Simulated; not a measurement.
# The (110) surface of rutile IrO2 in its 1x1 cell (cut with top plane O, bottom plane O), outermost plane spacing 1.23 Å in the ideal cut

Level of theory: r2SCAN, at the PBE geometry (plane waves to 500 eV, PAW).

Model: 24-atom slab, Ir8O16, 12.1 Å thick at the start, 12x6x1 mesh, Fermi-Dirac 0.1 eV, dipole correction, single point; on the structure that PBE left under its start's symmetry; no spin, no spin-orbit, no U.

The surface energy (mean of both faces) comes out as 1.78 J/m². The work function of the top face comes out as 6.16 eV and the cost is around 4 core-minutes (rough).
